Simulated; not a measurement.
Response to strain in SnTe

Start from SnTe in the rock salt structure (space group Fm-3m, No. 225; a = 6.370 Å). Axes: x, y, z lie along the cube axes.

Strains are applied to the cell and any free atomic positions relax.

Level of theory: r2SCAN, PAW, cutoff 500 eV, no SOC.

Candidates:
(a) uniaxial strain ε_zz = +1.50 %
(b) uniaxial strain ε_zz = +1.00 %
(c) uniaxial strain ε_zz = +2.50 %
(d) uniaxial strain ε_zz = +2.00 %

Notes on the quantities. energy relative to the base: free energy F.

**Question.** Order them by energy relative to the base, lowest first.

**Answer.** (b) uniaxial strain ε_zz = +1.00 % (+1.2 meV/atom), (a) uniaxial strain ε_zz = +1.50 % (+2.7 meV/atom), (d) uniaxial strain ε_zz = +2.00 % (+4.7 meV/atom), (c) uniaxial strain ε_zz = +2.50 % (+7.2 meV/atom)

No phonon test of stability was made.
